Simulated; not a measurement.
Given:

End structure of NH2 on the 1x1 (111) surface of fcc Cu, one in a 2x2 cell, started at the site 'bridge Cu-Cu (span 2.6 Å)':

```
CELL_PARAMETERS angstrom
      5.13360     0.00000     0.00000
     -2.56680     4.44582     0.00000
      0.00000     0.00000    25.50000
ATOMIC_POSITIONS crystal
  Cu 0.16667 0.33333 0.37817
  Cu 0.16667 0.83333 0.37817
  Cu 0.66667 0.33333 0.37817
  Cu 0.66667 0.83333 0.37817
  Cu 0.33333 0.16667 0.45940
  Cu 0.33333 0.66667 0.45940
  Cu 0.83333 0.16667 0.45940
  Cu 0.83333 0.66667 0.45940
  Cu 0.99957 0.99978 0.54095
  Cu 0.00716 0.50357 0.54333
  Cu 0.49403 0.99829 0.53975
  Cu 0.49407 0.49576 0.53973
  Cu 0.15410 0.32857 0.62787
  Cu 0.15397 0.82545 0.62787
  Cu 0.66325 0.33158 0.61798
  Cu 0.64461 0.82229 0.61745
  N  0.15972 0.07981 0.68718
  H  0.34542 0.17242 0.71076
  H  0.97569 0.98805 0.71114
```

Slab: 19 atoms, 6.2 Å thick at the start under the adsorbate (thin: gaps and levels are the slab's own); k 6x6x1, smearing 0.1 eV, dipole-corrected; single point; no symmetry held, on the structure that PBE left; spin-polarised, no spin-orbit, no U, no dispersion correction. The starting moment vanished. The program's check for a lower electronic state was not made. At the end it is bonded to 2 Cu. In PBE it is, or lies within 0.03 eV of, the lowest of the starts that converged; the order may differ at this level.

A negative adsorption energy means that the adsorbate is more stable on the surface than in its reference.

Problem. Give the change of the work function at the level r2SCAN, at the PBE geometry and the start's symmetry run with an electronic-structure code.

Solution. -1.36 eV

Problem. Predict the work function of the top face from r2SCAN, at the PBE geometry and the start's symmetry.

Solution. 3.44 eV

Problem. What change of the step from the bottom to the top vacuum level, against the clean slab does r2SCAN, at the PBE geometry and the start's symmetry give?

Solution. -1.38 eV

Problem. Predict the adsorption energy against NH3(g) − ½ H2(g) at the same level from r2SCAN, at the PBE geometry and the start's symmetry.

Solution. 0.16 eV
